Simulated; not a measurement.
The parent structure is W in the bcc (W type) structure (space group Im-3m, No. 229; a = 3.184 Å; relaxed with 0.1 eV smearing). Axes: x, y, z lie along the cube axes.

Level of theory: plane-wave PAW DFT at the PBE level (unnamed code 420 eV), no spin-orbit coupling.

For the base:

| Quantity | Value |
|---|---|
| Shortest interatomic distance | 2.757 Å |
| Band gap | zero |

Modification: uniaxial strain ε_zz = +0.50 %, all other strain components held at zero, atoms relaxed at fixed cell.

Q: What does the calculation give for the shortest interatomic distance, stress, band gap and energy relative to the base after the change?

A: The shortest interatomic distance goes up by 0.005 Å (2.757 Å → 2.762 Å); the stress (xx, yy, zz, yz, xz, xy; compression positive) amounts to (-1.0, -1.0, -2.5, 0.0, 0.0, 0.0) GPa; the band gap stays zero; the energy rises by 0.6 meV/atom.

No phonon test of stability was made. All final runs are without spin polarisation.
